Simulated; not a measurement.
Consider PbF₂ in the fluorite structure (space group Fm-3m, No. 225; a = 6.001 Å).

(Cell as relaxed with PBE.)

Levels (PAW): PBE (420 eV, scalar-relativistic without spin-orbit coupling); PBEsol (420 eV, scalar-relativistic without spin-orbit coupling).

Each level relaxes its own structure.

```tsv
quantity	PBE	PBEsol
volume per atom	18.01 Å³	17.10 Å³
lattice parameter a	6.001 Å	5.899 Å
band gap	4.42 eV	4.31 eV
gap character	indirect, W → X	indirect, W → X
```

PBE's volume per atom lies 0.904 Å³ above PBEsol's (5.3 %); PBE's lattice parameter a lies 0.102 Å above PBEsol's (1.7 %); PBE's band gap lies 0.117 eV above PBEsol's; the two agree on the gap character. Neither level is exact; PBEsol is the comparison here, not a measurement.

Spin-orbit coupling, missing from the scalar runs, can matter with Pb. Whether these cells are dynamically stable was not tested.
